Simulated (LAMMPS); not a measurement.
System: 320 Ge atoms arriving one at a time, 3 ps apart with 0.2 eV each, on 1157 Å² of the (001) face of Ge (diamond structure) held at 240 K.

All values are model results, not measurements: classical MD, pair style tersoff, file SiCGe.tersoff (SiCGe.tersoff-Si(D)-Ge), run in LAMMPS.

The crystalline share of the atoms inside the film comes out as 0.092 and the mean coordination inside the film is 3.86. The mean height of the film comes out as 8.2 Å and the rms roughness is 1.8 Å. The share of arrivals that stuck comes out as 316 of 320. The share of arrivals found below the old surface comes out as 0 of 316. The substrate atoms found in the film is 0. The film grown is disordered and the cost is about 13 core-minutes (a rough figure).

Potential: file SiCGe.tersoff of the LAMMPS distribution; its header cites Tersoff, Phys Rev B, 39, 5566 (1989).

Caution: growth rates of MD are many orders above those of real deposition. Caution: the (001) face starts bulk-cut, without dimer rows.
